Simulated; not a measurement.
## Response to strain in Eu

Base system: Eu in the bcc (W type) structure (space group Im-3m, No. 229; a = 4.388 Å; ferromagnetic; relaxed with 0.1 eV smearing). Axes: x, y, z lie along the cube axes.

Strains are applied to the cell and any free atomic positions relax; under biaxial strain the out-of-plane vector relaxes too; under stress the whole cell relaxes.

All numbers come from PBE (PAW; 420 eV plane waves; without spin-orbit coupling).

Notes on the quantities. pressure: mean of the normal stresses, compression positive; energy relative to the base: free energy F.

| variant | volume per atom | pressure | largest site moment | energy relative to the base | space group |
|---|---|---|---|---|---|
| base | 42.26 Å³ | 0.0 GPa | 7.03 μB | 0 meV/atom | Im-3m (No. 229) |
| biaxial strain −0.51 %, plane normal [001], relaxed out of plane | 42.21 Å³ | 0.0 GPa | 7.03 μB | 0.0 meV/atom | I4/mmm (No. 139) |
| biaxial strain −3.91 %, plane normal [110], relaxed out of plane | 39.52 Å³ | 1.0 GPa | 6.98 μB | +15 meV/atom | Fmmm (No. 69) |
| biaxial strain +0.37 %, plane normal [110], relaxed out of plane | 42.52 Å³ | -0.1 GPa | 7.03 μB | +0.1 meV/atom | Fmmm (No. 69) |
| isotropic strain −4.41 % | 36.91 Å³ | 2.4 GPa | 6.96 μB | … | Im-3m (No. 229) |
| isotropic strain −3.65 % | 37.80 Å³ | 1.9 GPa | 6.97 μB | +24 meV/atom | Im-3m (No. 229) |
| isotropic strain −0.63 % | 41.47 Å³ | 0.3 GPa | 7.02 μB | +0.7 meV/atom | Im-3m (No. 229) |
| uniaxial strain ε_zz = +0.84 % | 42.61 Å³ | -0.1 GPa | 7.03 μB | +0.1 meV/atom | I4/mmm (No. 139) |
| uniaxial stress, 3 GPa compression along x | 39.75 Å³ | – | 7.08 μB | +44 meV/atom | I4/mmm (No. 139) |
| uniaxial stress, 1 GPa compression along x | … | – | 7.05 μB | +8.4 meV/atom | I4/mmm (No. 139) |

### Question
What belongs in the blanks?

### Answer

- isotropic strain −4.41 %, energy relative to the base: +36 meV/atom
- uniaxial stress, 1 GPa compression along x, volume per atom: 41.36 Å³

Other magnetic orders, which the real material may have, were not ruled out. The state of the 4f shell was not checked for lower solutions. Beyond what the load breaks, stability against distortions was not tested.
